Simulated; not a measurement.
## BaSnO3 under a change: Ba vacancy, symmetric start

The reference is a 10-atom supercell of BaSnO3 in the cubic perovskite structure (space group Pm-3m, No. 221; a = 4.1313 Å) at its relaxed geometry.

Now apply this change: one Ba atom is removed, atoms relaxed at fixed cell.

The values are results of r2SCAN/PAW, no SOC, not measurements. Settings: 6×6×6 k-points, 0.01 eV Fermi–Dirac smearing.

| quantity | base | changed | shift |
|---|---|---|---|
| energy gained by relaxation | – | 0.00 eV | – |
| largest displacement of a host atom from its site in the perfect cell | – | 0.00 Å | – |
| mean distance from the defect site to its nearest host atoms | 2.92 Å | 2.92 Å | 0.00 Å |

Final structure:

```
CELL_PARAMETERS angstrom
      4.13130    -4.13130     0.00000
      0.00000     4.13130    -4.13130
      0.00000     4.13130     4.13130
ATOMIC_POSITIONS crystal
  Ba 0.00000 0.50000 0.50000
  Sn 0.50000 0.25000 0.75000
  Sn 0.50000 0.75000 0.25000
  O  0.00000 0.00000 0.50000
  O  0.00000 0.50000 0.00000
  O  0.50000 0.50000 0.50000
  O  0.50000 0.00000 0.00000
  O  0.50000 0.00000 0.50000
  O  0.50000 0.50000 0.00000
```

The magnetic state is the one reached from the starting moments; the real material's order can differ, and small cells can't hold many antiferromagnetic ones. In so small a cell the defect repeats every few ångströms: this is an ordered compound, not a dilute defect. A case with no gap was solved on a k-mesh chosen for an insulator, which is coarse for it. The defect started on the symmetric site and kept its symmetry, so it may sit on a saddle. The defect cell is spin-polarised and ends with 2.0 μB.
